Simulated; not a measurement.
**By hand: surface energy of the Ir(100) slab, the mean of its two faces**

Subject: the surface energy of the Ir(100) slab, the mean of its two faces. Reaction: 8 Ir (fcc) → cell A.

A: a slab of Ir (fcc, Fm-3m) cut along (100), 8 atoms, oblique cell of 2.74 × 3.87 Å (7.5 Å²), symmetry P4/nmm, 13.4 Å thick under 16 Å of vacuum, in-plane vectors held at the crystal's; planes from bottom to top: Ir × 8; all atoms within 0.5 Å of the crystal's sites, so no reconstruction; spin state with PBE: run without spin.

The program with PAW potentials; structures come from PBE relaxations, nuclei static, no net charge. The program runs with its PAW set soft_1. Other levels take these structures. The lattices are those relaxed with PBE, so at other levels the solids can be strained. A dispersion term (D3(BJ), or D4 for r2SCAN) was computed beside these levels and is taken off wherever the name lacks it. Spin-orbit coupling is left out.

Total energies of the cells in eV, at zero smearing width. They compare only within one column; the weights balance every element.

```csv
cell,atoms,weight,r2SCAN
A: Ir(100) slab,8,+1,-95597.32437
Ir (fcc),1,−8,-11950.03660
```

r2SCAN: (-95597.32437) − 8 × (-11950.03660) = 2.9684 eV; dividing by 2 × 7.494 Å² and converting at 16.022 J/m² per eV/Å² gives 3.17 J/m².
